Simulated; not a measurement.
CO on the 1x1 (111) surface of fcc Ir, one in a 1x1 cell, started at the site 'top Ir'

All values below come from PBE (plane waves to 420 eV, PAW).

Set-up: 6 atoms, 6.6 Å thick at the start under the adsorbate (thin: gaps and levels are the slab's own); mesh 12x12x1; 0.1 eV smearing; dipole correction on; 2 atoms held, the rest relaxed; held to the start's symmetry, so lower structures may exist; no spin, no spin-orbit, no U, no dispersion correction. At the end it is bonded to Ir. In PBE it is, or lies within 0.03 eV of, the lowest of the starts that converged.

```
Quantity                                                                                                                                                           Value
--------------------------------------------------------------------------------------  --------------------------------------------------------------------------------
adsorption energy against CO(g)                                                                                                                                 -1.21 eV
work function of the top face                                                                                                                                    6.01 eV
change of the work function                                                                                                                                      0.52 eV
change of the step from the bottom to the top vacuum level, against the clean slab                                                                               0.54 eV
energy released by relaxation from the start, with CO about 0.7 Å farther out                                                                                    1.63 eV
height of the binding atom over the mean of the host atoms within 0.3 Å of the top one                                                                           1.849 Å
nearest host atom of the binding atom in each of the top three layers                                                                                          Ir at 1.85 Å, Ir at 4.46 Å, Ir at 6.57 Å
largest move of a host atom                                                                                                                                       0.13 Å
caution                                                                                 the clean host was not checked against rearrangement in a larger or rattled cell
cost                                                                                                                             about 2.7 core-minutes (a rough figure)
```

A negative adsorption energy means that the adsorbate is more stable on the surface than in its reference.
